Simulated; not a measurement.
Zr under a change: Nd on a Zr site

Take a 16-atom supercell of Zr in the hcp (Mg type) structure (space group P6_3/mmc, No. 194; a = 3.185 Å, c = 5.117 Å) at its relaxed geometry as the base.

It is then changed as follows: one Zr atom is replaced by Nd, atoms relaxed at fixed cell, starting from a slightly rattled geometry.

All numbers come from an electronic-structure code, PBEsol, PAW, cutoff 420 eV, spin-orbit coupling left out, earlier PAW set. Γ-centred 6×6×6 mesh, Fermi–Dirac width 0.05 eV.

```tsv
quantity	base	changed	shift
pressure	0.0 GPa	1.1 GPa	+1.1 GPa
largest displacement of a host atom from its site in the perfect cell	–	0.05 Å	–
mean distance from the defect site to its nearest host atoms	3.15 Å	3.19 Å	+0.04 Å
```

Cost of the whole job for the changed cell (relaxation, final SCF and bands): very roughly 2.2 core-hours.

Other magnetic orders, which the real material may have, were not ruled out. The 4f electrons are in the valence with no U and their state was not checked, so volumes and moments can be off. The cell is small, so the values are those of an ordered compound at a high defect concentration; dilute-limit values will differ. Spin-polarised in the final run: Nd on a Zr site; the other runs are not. The defect cell is spin-polarised and ends with 3.8 μB, a fractional moment that hangs on the mesh and smearing.
